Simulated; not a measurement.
C, response to strain and stress

Base system: C in the diamond structure (space group Fd-3m, No. 227).

```yaml
crystal:
  lattice:
    - [0.00000, 1.78581, 1.78581]
    - [1.78581, 0.00000, 1.78581]
    - [1.78581, 1.78581, 0.00000]
  atoms:
    - { symbol: C, position: [0.50000, 0.50000, 0.50000] }
    - { symbol: C, position: [0.75000, 0.75000, 0.75000] }
```

Cartesian axes are those of the cell as printed.

Strains are applied to the cell and any free atomic positions relax; under stress the whole cell relaxes.

Level of theory: PBE (PAW, scalar-relativistic without spin-orbit coupling), earlier PAW set.

Candidates:
(a) uniaxial stress, 5 GPa compression along x
(b) tensor shear ε_xy = +0.96 %
(c) uniaxial strain ε_xx = +1.50 %

Base values:

| Quantity | Value |
|---|---|
| Band gap | 4.13 eV |

Order them by band gap, lowest first.

(c) uniaxial strain ε_xx = +1.50 % (3.91 eV), (a) uniaxial stress, 5 GPa compression along x (4.00 eV), (b) tensor shear ε_xy = +0.96 % (4.06 eV)

Stability under load was not tested beyond the relaxation.
